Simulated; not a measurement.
Start of a relaxation of InP/MgS (001) superlattice on InP, mixed-cation interfaces in a 2x1 pattern (MgS held in this type, which need not be the stable form):

```yaml
crystal:
  lattice:
    - [8.42950, 0.00000, 0.00000]
    - [0.00000, 4.21475, 0.00000]
    - [0.00000, 0.00000, 34.40944]
  atoms:
    - { symbol: Mg, position: [0.00000, 0.00000, 0.00000] }
    - { symbol: In, position: [0.50000, 0.00000, 0.00000] }
    - { symbol: P, position: [0.25000, 0.00000, 0.04327] }
    - { symbol: P, position: [0.75000, 0.00000, 0.04327] }
    - { symbol: In, position: [0.25000, 0.50000, 0.08654] }
    - { symbol: In, position: [0.75000, 0.50000, 0.08654] }
    - { symbol: P, position: [0.00000, 0.50000, 0.12981] }
    - { symbol: P, position: [0.50000, 0.50000, 0.12981] }
    - { symbol: In, position: [0.00000, 0.00000, 0.17308] }
    - { symbol: In, position: [0.50000, 0.00000, 0.17308] }
    - { symbol: P, position: [0.25000, 0.00000, 0.21636] }
    - { symbol: P, position: [0.75000, 0.00000, 0.21636] }
    - { symbol: In, position: [0.25000, 0.50000, 0.25963] }
    - { symbol: In, position: [0.75000, 0.50000, 0.25963] }
    - { symbol: P, position: [0.00000, 0.50000, 0.30290] }
    - { symbol: P, position: [0.50000, 0.50000, 0.30290] }
    - { symbol: In, position: [0.00000, 0.00000, 0.34617] }
    - { symbol: In, position: [0.50000, 0.00000, 0.34617] }
    - { symbol: P, position: [0.25000, 0.00000, 0.38944] }
    - { symbol: P, position: [0.75000, 0.00000, 0.38944] }
    - { symbol: In, position: [0.25000, 0.50000, 0.43271] }
    - { symbol: In, position: [0.75000, 0.50000, 0.43271] }
    - { symbol: P, position: [0.00000, 0.50000, 0.47598] }
    - { symbol: P, position: [0.50000, 0.50000, 0.47598] }
    - { symbol: Mg, position: [0.00000, 0.00000, 0.51925] }
    - { symbol: In, position: [0.50000, 0.00000, 0.51925] }
    - { symbol: S, position: [0.25000, 0.00000, 0.55932] }
    - { symbol: S, position: [0.75000, 0.00000, 0.55932] }
    - { symbol: Mg, position: [0.25000, 0.50000, 0.59938] }
    - { symbol: Mg, position: [0.75000, 0.50000, 0.59938] }
    - { symbol: S, position: [0.00000, 0.50000, 0.63944] }
    - { symbol: S, position: [0.50000, 0.50000, 0.63944] }
    - { symbol: Mg, position: [0.00000, 0.00000, 0.67950] }
    - { symbol: Mg, position: [0.50000, 0.00000, 0.67950] }
    - { symbol: S, position: [0.25000, 0.00000, 0.71957] }
    - { symbol: S, position: [0.75000, 0.00000, 0.71957] }
    - { symbol: Mg, position: [0.25000, 0.50000, 0.75963] }
    - { symbol: Mg, position: [0.75000, 0.50000, 0.75963] }
    - { symbol: S, position: [0.00000, 0.50000, 0.79969] }
    - { symbol: S, position: [0.50000, 0.50000, 0.79969] }
    - { symbol: Mg, position: [0.00000, 0.00000, 0.83975] }
    - { symbol: Mg, position: [0.50000, 0.00000, 0.83975] }
    - { symbol: S, position: [0.25000, 0.00000, 0.87981] }
    - { symbol: S, position: [0.75000, 0.00000, 0.87981] }
    - { symbol: Mg, position: [0.25000, 0.50000, 0.91988] }
    - { symbol: Mg, position: [0.75000, 0.50000, 0.91988] }
    - { symbol: S, position: [0.00000, 0.50000, 0.95994] }
    - { symbol: S, position: [0.50000, 0.50000, 0.95994] }
```

Level of theory: PBE (plane waves to 420 eV, PAW). Spin–orbit coupling is left out. Its k-point mesh 3×6×1, Fermi–Dirac width 0.01 eV.

Held fixed: cell quantities a, b, angles; free forces relaxed under 0.025 eV/Å.

**Question.** What does it relax into, and how much energy is released?

**Answer.** The energy falls by 0.597 eV, and the end has space group Pmm2, which the start had and the run cannot lower.

```yaml
crystal:
  lattice:
    - [8.42950, 0.00000, 0.00000]
    - [0.00000, 4.21475, 0.00000]
    - [0.00000, 0.00000, 33.83523]
  atoms:
    - { symbol: Mg, position: [0.00000, 0.00000, 0.99402] }
    - { symbol: In, position: [0.50000, 0.00000, 0.00398] }
    - { symbol: P, position: [0.23884, 0.00000, 0.03952] }
    - { symbol: P, position: [0.76116, 0.00000, 0.03952] }
    - { symbol: In, position: [0.25046, 0.50000, 0.08372] }
    - { symbol: In, position: [0.74954, 0.50000, 0.08372] }
    - { symbol: P, position: [0.00000, 0.50000, 0.12765] }
    - { symbol: P, position: [0.50000, 0.50000, 0.12773] }
    - { symbol: In, position: [0.00000, 0.00000, 0.17162] }
    - { symbol: In, position: [0.50000, 0.00000, 0.17167] }
    - { symbol: P, position: [0.24986, 0.00000, 0.21561] }
    - { symbol: P, position: [0.75014, 0.00000, 0.21561] }
    - { symbol: In, position: [0.25018, 0.50000, 0.25963] }
    - { symbol: In, position: [0.74982, 0.50000, 0.25963] }
    - { symbol: P, position: [0.00000, 0.50000, 0.30353] }
    - { symbol: P, position: [0.50000, 0.50000, 0.30364] }
    - { symbol: In, position: [0.00000, 0.00000, 0.34758] }
    - { symbol: In, position: [0.50000, 0.00000, 0.34764] }
    - { symbol: P, position: [0.25036, 0.00000, 0.39157] }
    - { symbol: P, position: [0.74964, 0.00000, 0.39157] }
    - { symbol: In, position: [0.23654, 0.50000, 0.43557] }
    - { symbol: In, position: [0.76346, 0.50000, 0.43557] }
    - { symbol: P, position: [0.00000, 0.50000, 0.48187] }
    - { symbol: P, position: [0.50000, 0.50000, 0.47730] }
    - { symbol: Mg, position: [0.00000, 0.00000, 0.52074] }
    - { symbol: In, position: [0.50000, 0.00000, 0.51926] }
    - { symbol: S, position: [0.25116, 0.00000, 0.56423] }
    - { symbol: S, position: [0.74884, 0.00000, 0.56423] }
    - { symbol: Mg, position: [0.25213, 0.50000, 0.60320] }
    - { symbol: Mg, position: [0.74787, 0.50000, 0.60320] }
    - { symbol: S, position: [0.00000, 0.50000, 0.64162] }
    - { symbol: S, position: [0.50000, 0.50000, 0.64291] }
    - { symbol: Mg, position: [0.00000, 0.00000, 0.68103] }
    - { symbol: Mg, position: [0.50000, 0.00000, 0.68192] }
    - { symbol: S, position: [0.24880, 0.00000, 0.72052] }
    - { symbol: S, position: [0.75120, 0.00000, 0.72052] }
    - { symbol: Mg, position: [0.24868, 0.50000, 0.75970] }
    - { symbol: Mg, position: [0.75132, 0.50000, 0.75970] }
    - { symbol: S, position: [0.00000, 0.50000, 0.79930] }
    - { symbol: S, position: [0.50000, 0.50000, 0.79820] }
    - { symbol: Mg, position: [0.00000, 0.00000, 0.83854] }
    - { symbol: Mg, position: [0.50000, 0.00000, 0.83734] }
    - { symbol: S, position: [0.25216, 0.00000, 0.87699] }
    - { symbol: S, position: [0.74784, 0.00000, 0.87699] }
    - { symbol: Mg, position: [0.24916, 0.50000, 0.91619] }
    - { symbol: Mg, position: [0.75084, 0.50000, 0.91619] }
    - { symbol: S, position: [0.00000, 0.50000, 0.95404] }
    - { symbol: S, position: [0.50000, 0.50000, 0.95609] }
```
